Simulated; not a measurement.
**PbS: S vacancy, symmetric start**

The parent structure is a 16-atom supercell of PbS in the rock salt structure (space group Fm-3m, No. 225; a = 6.009 Å) at its relaxed geometry.

Perturbation: one S atom is removed, atoms relaxed at fixed cell.

The values are results of PBE, without spin-orbit coupling, not measurements. Settings: 4×4×4 k-points, 0.01 eV Fermi–Dirac smearing.

The pressure goes from zero to -1.2 GPa and the energy gained by relaxation amounts to 0.02 eV. The largest displacement of a host atom from its site in the perfect cell amounts to 0.04 Å.

Final structure:

```
Pb8S7
1.0
    0.00000     6.00891     6.00891
    6.00891     0.00000     6.00891
    6.00891     6.00891     0.00000
S Pb
7 8
Direct
  0.00000   0.00000   0.50000
  0.00000   0.50000   0.00000
  0.00000   0.50000   0.50000
  0.50000   0.00000   0.00000
  0.50000   0.00000   0.50000
  0.50000   0.50000   0.00000
  0.50000   0.50000   0.50000
  0.25000   0.25000   0.25000
  0.24688   0.24688   0.75312
  0.24688   0.75312   0.24688
  0.24688   0.75312   0.75312
  0.75312   0.24688   0.24688
  0.75312   0.24688   0.75312
  0.75312   0.75312   0.24688
  0.75000   0.75000   0.75000
```

Cost of the whole job for the changed cell (relaxation, final SCF and bands): around 3 core-minutes (rough).

In so small a cell the defect repeats every few ångströms: this is an ordered compound, not a dilute defect. The mesh was chosen for an insulator and is coarse for the gapless case. The defect started on the symmetric site and kept its symmetry, so it may sit on a saddle. Seeded moments were not kept for S vacancy. The defect cell is spin-polarised and ends with 0.0 μB.
